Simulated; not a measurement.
Given:

```xyz
4
Lattice="3.6769 0.0000 0.0000 0.0000 3.6769 0.0000 0.0000 0.0000 3.6769" Properties=species:S:1:pos:R:3 pbc="T T T"
Ni     0.0000     1.8385     1.8385
Ni     1.8385     0.0000     1.8385
Ni     1.8385     1.8385     0.0000
Sn     0.0000     0.0000     0.0000
```

The numbers are results of PBEsol, DFPT electron-phonon coupling, linearised Boltzmann equation (plane waves, PAW, scalar-relativistic), not measurements. How the cell was made: relaxed with this functional, without spin-orbit coupling.

### Question
Estimate the phonon-limited resistivity at 300 K, by direction if it differs.

### Answer
32 μΩ·cm.

A metal at this level (no band gap). Only scattering by harmonic phonons is included (no impurities, grain boundaries, electron-electron scattering or thermal expansion). Spin-orbit coupling is left out. The Drude weight is small for a metal (squared plasma energy 2.8 eV²), though the density of states at the Fermi level is not that of a semimetal. The run warned that the eigensolver left some states short of its tolerance. Halving the electron mesh (24x24x24) moves the resistivity by up to 4 % at 300 K. Smearing 0.20 eV; phonons on a 4x4x4 q mesh, which this run doesn't test.

Ni3Sn (Pm-3m) is not the form stable at room temperature and pressure; it is a metastable, high-pressure, high- or low-temperature or hypothetical form. Treated as nonmagnetic (a ferromagnetic start lost its moment, other orders weren't tried): Ni3Sn (Pm-3m).
